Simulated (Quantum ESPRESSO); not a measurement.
Worked example: self-consistent single point of CdS (P6_3mc, 12 atoms in the cell) in Quantum ESPRESSO.

Computed with PBE, GBRV 1.5 ultrasoft (PBE) pseudopotentials (plane waves; Quantum ESPRESSO 7.5).

The change in words: lattice scaled by 0.97; ecutwfc: 40 Ry → 24 Ry; ecutrho: 200 Ry → 120 Ry. Reference geometry:
```yaml
crystal:
  lattice:
    - [4.19346, 0.00000, 0.00000]
    - [-2.09673, 3.63164, 0.00000]
    - [0.00000, 0.00000, 20.57714]
  atoms:
    - { symbol: Cd, position: [0.00000, 0.00000, 0.00000] }
    - { symbol: Cd, position: [0.00000, 0.00000, 0.50000] }
    - { symbol: Cd, position: [0.66667, 0.33333, 0.83325] }
    - { symbol: Cd, position: [0.33333, 0.66667, 0.33325] }
    - { symbol: Cd, position: [0.66667, 0.33333, 0.16650] }
    - { symbol: Cd, position: [0.33333, 0.66667, 0.66650] }
    - { symbol: S, position: [0.00000, 0.00000, 0.87460] }
    - { symbol: S, position: [0.00000, 0.00000, 0.37460] }
    - { symbol: S, position: [0.66667, 0.33333, 0.70785] }
    - { symbol: S, position: [0.33333, 0.66667, 0.20785] }
    - { symbol: S, position: [0.66667, 0.33333, 0.04150] }
    - { symbol: S, position: [0.33333, 0.66667, 0.54150] }
```

Reference input (self-consistent single point, DFT, PBE, plane waves, GBRV 1.5 ultrasoft (PBE) pseudopotentials): ecutwfc = 40 Ry; ecutrho = 200 Ry; occupations = smearing; smearing = cold; degauss = 0.0147 Ry; potentials = {Cd: cd_pbe_v1.uspp.F.UPF, S: s_pbe_v1.4.uspp.F.UPF}; K_POINTS = automatic 4 4 1 0 0 0; conv_thr = 1e-10 Ry; mixing_beta = 0.4. This run's input differs from it in these lines:

```diff
@@ -13,4 +13,4 @@
  ntyp = 2,
- ecutwfc = 40,
- ecutrho = 200,
+ ecutwfc = 24,
+ ecutrho = 120,
  occupations = 'smearing',
@@ -42,5 +42,5 @@
 CELL_PARAMETERS angstrom
-   4.1934622183     0.0000000000     0.0000000000
-  -2.0967311092     3.6316448109     0.0000000000
-   0.0000000000     0.0000000000    20.5771430000
+   4.0676584839     0.0000000000     0.0000000000
+  -2.0338292419     3.5226955809     0.0000000000
+   0.0000000000     0.0000000000    19.9598290000
```

Log, with long lists cut:

```
     Self-consistent Calculation

     iteration #  1     ecut=    24.00 Ry     beta= 0.40

---- Real-time Memory Report at c_bands before calling an iterative solver
           183 MiB given to the printing process from OS
            63 MiB allocation reported by mallinfo(arena+hblkhd)
------------------

     Threshold (ethr) on eigenvalues was too large:
     Diagonalizing with lowered threshold

---- Real-time Memory Report at c_bands before calling an iterative solver
           218 MiB given to the printing process from OS
            72 MiB allocation reported by mallinfo(arena+hblkhd)
------------------

   [... lines left out ...]
            84 MiB allocation reported by mallinfo(arena+hblkhd)
------------------

     negative rho (up, down):  8.980E-02 0.000E+00

     WARNING: integrated charge=   108.00001313, expected=   108.00000000

     total energy              =    -833.35287679 Ry
     estimated scf accuracy    <          2.9E-10 Ry

     iteration # 12     ecut=    24.00 Ry     beta= 0.40

---- Real-time Memory Report at c_bands before calling an iterative solver
           230 MiB given to the printing process from OS
            84 MiB allocation reported by mallinfo(arena+hblkhd)
------------------

     negative rho (up, down):  8.980E-02 0.000E+00
     End of self-consistent calculation

     the Fermi energy is     6.9356 ev

     WARNING: integrated charge=   108.00001313, expected=   108.00000000

!    total energy              =    -833.35287681 Ry
     estimated scf accuracy    <          4.5E-11 Ry
     smearing contrib. (-TS)   =       0.00000014 Ry
     internal energy E=F+TS    =    -833.35287696 Ry

     convergence has been achieved in  12 iterations

     negative rho (up, down):  8.980E-02 0.000E+00

     Forces acting on atoms (cartesian axes, Ry/au):

     atom    1 type  1   force =     0.00000000    0.00000000   -0.00300159
     atom    2 type  1   force =    -0.00000000   -0.00000000   -0.00300159
     atom    3 type  1   force =     0.00000000    0.00000000   -0.00256753
     atom    4 type  1   force =     0.00000000    0.00000000   -0.00256753
   [... lines left out ...]
     Total force =     0.008313     Total SCF correction =     0.000017
   [... lines left out ...]

     negative rho (up, down):  8.980E-02 0.000E+00
          total   stress  (Ry/bohr**3)                   (kbar)     P=      -11.88
  -0.00006556   0.00000000   0.00000000           -9.64        0.00        0.00
   0.00000000  -0.00006556   0.00000000            0.00       -9.64        0.00
   0.00000000   0.00000000  -0.00011123            0.00        0.00      -16.36

   JOB DONE.
```

The run converged in 12 iterations. Against the reference run the free energy goes up by 159 meV/atom, the pressure goes from -0.05 to -1.19 GPa, the largest force goes from 0.059 to 0.084 eV/Å and the gap on the mesh goes from 1.018 to 1.223 eV. These shifts mix the compression with the lower cutoff. Compression alone would raise the pressure; its fall here is an artefact of the too small basis at 24 Ry (Pulay stress), and the energy change isn't a pure compression energy either. The full log also holds: “WARNING: integrated charge=   108.00001532, expected=   108.00000000”. The full log also holds: “WARNING: integrated charge=   108.00001474, expected=   108.00000000”.

The starting cell was generated: these elements placed on a structure prototype, without a prior relaxation; it need not be a known phase or ordering of this composition. Its lattice was rescaled by a random factor within 2.5 % of one. For this run, on top of that: lattice scaled by 0.97.
